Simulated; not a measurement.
Start from K₂S in the anti-fluorite structure (space group Fm-3m, No. 225; a = 7.462 Å). Axes: x, y, z lie along the cube axes.

Level of theory: PBE, PAW, cutoff 420 eV, no SOC.

Strains are applied to the cell and any free atomic positions relax; under biaxial strain the out-of-plane vector relaxes too.

One change was made to it. Results:

The energy goes up by 7.8 meV/atom; the pressure (mean of the normal stresses, compression positive) rises by 0.81 GPa to 0.82 GPa.

Question: Which of these changes matches the shifts?
A. biaxial strain −3.00 %, plane normal [001], relaxed out of plane
B. biaxial strain −1.50 %, plane normal [001], relaxed out of plane
C. biaxial strain −0.50 %, plane normal [001], relaxed out of plane
D. biaxial strain +1.00 %, plane normal [001], relaxed out of plane

Answer: A, biaxial strain −3.00 %, plane normal [001], relaxed out of plane. For comparison, the energy relative to the base in the other runs: biaxial strain +1.00 %, plane normal [001], relaxed out of plane gives +0.8 meV/atom; biaxial strain −0.50 %, plane normal [001], relaxed out of plane gives +0.2 meV/atom; biaxial strain −1.50 %, plane normal [001], relaxed out of plane gives +1.9 meV/atom.

Whether these cells are dynamically stable was not tested.
